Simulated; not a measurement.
## A computed series for Rh: pressure series

The parent structure is Rh in the fcc (Cu type) structure (space group Fm-3m, No. 225; a = 3.830 Å).

Cell and atoms are relaxed at each pressure.

All numbers come from PBE, no SOC, earlier PAW set.

Notes on the quantities. enthalpy: H = E + PV relative to the base's energy.

| case | density | enthalpy |
|---|---|---|
| base | 12.16 g/cm³ | – |
| pressure −2 GPa | 12.07 g/cm³ | -0.18 eV/atom |
| pressure −1 GPa | (withheld) | -0.09 eV/atom |
| pressure 0.9 GPa | 12.21 g/cm³ | +0.08 eV/atom |
| pressure 2.1 GPa | 12.26 g/cm³ | +0.18 eV/atom |
| pressure 4.5 GPa | 12.37 g/cm³ | +0.39 eV/atom |
| pressure 9 GPa | 12.56 g/cm³ | +0.78 eV/atom |
| pressure 15 GPa | 12.80 g/cm³ | +1.28 eV/atom |
| pressure 22.5 GPa | 13.08 g/cm³ | +1.90 eV/atom |
| pressure 30 GPa | 13.34 g/cm³ | +2.50 eV/atom |

Some entries are withheld; estimate them.


- pressure −1 GPa, density: 12.12 g/cm³

Load acts through the strain it causes; cell and atoms are relaxed under it. Whether these cells are dynamically stable was not tested. Competing high-pressure phases were not computed. The final runs are not spin-polarised.
